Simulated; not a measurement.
We consider antifluorite Na₂Te, described by r²SCAN+SOC (plane waves, PAW).

Numerical settings: plane-wave cutoff 560 eV, 8×8×8 k mesh, Fermi–Dirac smearing 0.01 eV, PAW data made under PBE.

Cell (relaxed at this level):

```yaml
crystal:
  lattice:
    - [0.00000, 3.63970, 3.63970]
    - [3.63970, 0.00000, 3.63970]
    - [3.63970, 3.63970, 0.00000]
  atoms:
    - { symbol: Na, position: [0.25000, 0.25000, 0.25000] }
    - { symbol: Na, position: [0.75000, 0.75000, 0.75000] }
    - { symbol: Te, position: [0.00000, 0.00000, 0.00000] }
```

Task: Estimate the bulk modulus, band gap and pressure derivative B′ of the bulk modulus that the calculation returns.

Result: 
- bulk modulus = 20.6 GPa
- band gap = 2.44 eV (direct)
- pressure derivative B′ of the bulk modulus = 4.3

Computed values are for the static lattice.

The program is a first-principles code.
